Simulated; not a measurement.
## K2S, response to strain

The reference is K$_{2}$S in the anti-fluorite structure (space group Fm-3m, No. 225).

```xyz
3
Lattice="0.0000 3.6680 3.6680 3.6680 0.0000 3.6680 3.6680 3.6680 0.0000" Properties=species:S:1:pos:R:3 pbc="T T T"
K      1.8340     1.8340     1.8340
K      5.5020     5.5020     5.5020
S      0.0000     0.0000     0.0000
```

Strains are applied to the cell and any free atomic positions relax.

Calculations: PBEsol, no spin-orbit coupling.

Notes on the quantities. energy relative to the base: free energy F.

```json
[
 {"isotropic strain (%)": "-2.5", "energy relative to the base (meV/atom)": "12.7"},
 {"isotropic strain (%)": "-2", "energy relative to the base (meV/atom)": "8.0"},
 {"isotropic strain (%)": "-1.5", "energy relative to the base (meV/atom)": "4.4"},
 {"isotropic strain (%)": "0", "energy relative to the base (meV/atom)": "0.0"},
 {"isotropic strain (%)": "0.5", "energy relative to the base (meV/atom)": "0.4"},
 {"isotropic strain (%)": "1", "energy relative to the base (meV/atom)": "1.8"},
 {"isotropic strain (%)": "1.5", "energy relative to the base (meV/atom)": "?"},
 {"isotropic strain (%)": "2", "energy relative to the base (meV/atom)": "6.9"},
 {"isotropic strain (%)": "3", "energy relative to the base (meV/atom)": "15.0"}
]
```

Problem. Fit ΔE = Aε² + Bε³ (ε in %) to the rows shown and predict the withheld row.

Solution. Least squares on the printed values gives A = 1.86 and B = -0.066 meV/atom (largest residual 0.1 meV/atom); this predicts 4.0 meV/atom, and the run gives 3.9 meV/atom, in agreement.

No phonon test of stability was made.
